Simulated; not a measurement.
# MoTe2 with two functionals, isotropic strain −1.26 %

Start from MoTe2 in the 2H-MoS2 type structure (space group P6_3/mmc, No. 194; a = 3.4967 Å, c = 13.6973 Å; layered, stacked along the Cartesian z axis).

(Cell as relaxed with PBE-D3(BJ).)

Levels (PAW, earlier PAW set): PBE-D3(BJ) (420 eV, no spin-orbit coupling); r2SCAN+rVV10 (500 eV, without spin-orbit coupling).

Each level relaxes its own structure.

```
base                 PBE-D3(BJ)  r2SCAN+rVV10
-------------------  ----------  ------------
volume per atom        24.17 Å³      25.68 Å³
lattice parameter a     3.497 Å       3.542 Å
band gap                0.60 eV       0.87 eV
```

Perturbation: the cell is scaled by 0.9874 in all directions; the atoms relax in the strained cell.

| quantity | PBE-D3(BJ) | r2SCAN+rVV10 |
|---|---|---|
| smallest direct gap | 0.86 eV | 1.18 eV |
| energy relative to the base (free energy F) | +5.8 meV/atom | +5.5 meV/atom |
| band gap | 0.48 eV | 0.84 eV |
| shift of the gap caused by the change | -0.12 eV | -0.03 eV |

PBE-D3(BJ)'s smallest direct gap lies 0.32 eV below r2SCAN+rVV10's; PBE-D3(BJ)'s energy relative to the base lies 0.3 meV/atom above r2SCAN+rVV10's; PBE-D3(BJ)'s band gap lies 0.365 eV below r2SCAN+rVV10's; PBE-D3(BJ)'s shift of the gap caused by the change lies 0.098 eV below r2SCAN+rVV10's. Neither level is exact; r2SCAN+rVV10 is the comparison here, not a measurement.

With Te present, leaving out spin-orbit coupling can change the band edges. Stability against distortions was not tested. The D3 term's C6 switches between coordination references near this geometry, which can add small steps to energies.
